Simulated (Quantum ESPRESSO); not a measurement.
A self-consistent single point of Zr2Se3S3 (Pm, 8 atoms in the cell) with Quantum ESPRESSO.

Method of the run: PBEsol, PseudoDojo fully relativistic norm-conserving (PBESOL) pseudopotentials (plane waves; Quantum ESPRESSO). Spin–orbit coupling is off: without `noncolin` and `lspinorb`, the code averages these pseudopotentials to scalar-relativistic ones.

```
Zr2(SeS)3
1.0
    5.42199     0.00000     0.00000
    0.00000     3.73122     0.00000
   -1.03984     0.00000     9.55186
Zr Se S
2 3 3
Direct
  0.72257   0.50000   0.34428
  0.27948   0.00000   0.65832
  0.47781   0.00000   0.16818
  0.24111   0.50000   0.44597
  0.76098   0.00000   0.55713
  0.12198   0.50000   0.82173
  0.89157   0.00000   0.18708
  0.50450   0.50000   0.81729
```

Reference input (self-consistent single point, DFT, PBEsol, plane waves, PSlibrary PAW (PBE) pseudopotentials): ecutwfc = 55 Ry; ecutrho = 330 Ry; occupations = smearing; smearing = fd; degauss = 0.000734986 Ry; input_dft = pbesol; K_POINTS = automatic 3 4 2 0 0 0; conv_thr = 1e-10 Ry; mixing_beta = 0.3. This run's input differs from it in these lines:

```diff
@@ -16,4 +16,3 @@
     ntyp = 3
-    ecutwfc = 55
-    ecutrho = 330
+    ecutwfc = 90
     occupations = 'smearing'
@@ -21,3 +20,2 @@
     degauss = 0.000734986
-    input_dft = 'pbesol'
 /
@@ -28,5 +26,5 @@
 ATOMIC_SPECIES
-Zr    91.2240  Zr.pbe-spn-kjpaw_psl.1.0.0.UPF
-Se    78.9710  Se.pbe-n-kjpaw_psl.1.0.0.UPF
-S     32.0600  S.pbe-n-kjpaw_psl.1.0.0.UPF
+Zr    91.2240  Zr.upf
+Se    78.9710  Se.upf
+S     32.0600  S.upf
 ATOMIC_POSITIONS crystal
```

Output (repeated stretches shortened):

```
     Self-consistent Calculation

     iteration #  1     ecut=    90.00 Ry     beta= 0.30

     Threshold (ethr) on eigenvalues was too large:
     Diagonalizing with lowered threshold

     total energy              =    -995.66206517 Ry
     estimated scf accuracy    <       0.26834712 Ry

     iteration #  2     ecut=    90.00 Ry     beta= 0.30

     total energy              =    -995.67488745 Ry
     estimated scf accuracy    <       0.06151900 Ry

     iteration #  3     ecut=    90.00 Ry     beta= 0.30

     total energy              =    -995.67806459 Ry
     estimated scf accuracy    <       0.02149652 Ry

   [... 9 blocks of this kind left out ...]

     iteration # 13     ecut=    90.00 Ry     beta= 0.30

     total energy              =    -995.67973216 Ry
     estimated scf accuracy    <          4.4E-10 Ry

     iteration # 14     ecut=    90.00 Ry     beta= 0.30
     End of self-consistent calculation

     the Fermi energy is     8.2726 ev

!    total energy              =    -995.67973216 Ry
     estimated scf accuracy    <          3.7E-11 Ry
     smearing contrib. (-TS)   =      -0.00000000 Ry
     internal energy E=F+TS    =    -995.67973216 Ry

     convergence has been achieved in  14 iterations

     Forces acting on atoms (cartesian axes, Ry/au):

     atom    1 type  1   force =    -0.00027912    0.00000000    0.00090703
     atom    2 type  1   force =     0.00048923    0.00000000    0.00037737
     atom    3 type  2   force =    -0.00085913    0.00000000    0.00635535
     atom    4 type  2   force =    -0.00097565    0.00000000    0.00541450
     atom    5 type  2   force =    -0.00062222    0.00000000   -0.00566352
   [... lines left out ...]

     Total force =     0.022944     Total SCF correction =     0.000028

          total   stress  (Ry/bohr**3)                   (kbar)     P=      -32.26
  -0.00023346   0.00000000  -0.00000305          -34.34        0.00       -0.45
   0.00000000  -0.00020960   0.00000000            0.00      -30.83        0.00
  -0.00000305   0.00000000  -0.00021492           -0.45        0.00      -31.62

   JOB DONE.
```

The run converged in 14 iterations. Against the reference run the pressure goes from -3.12 to -3.23 GPa, the largest force goes from 0.375 to 0.357 eV/Å and the gap on the mesh moves little (0.466 to 0.472 eV).

The starting cell comes from a database of computed structures (which also holds hypothetical and non-ambient phases and stackings), without a prior relaxation at this level. With a pressure of about -3 GPa the cell is away from its equilibrium volume at this level.

Cost on one core of a shared machine: roughly 6 min.
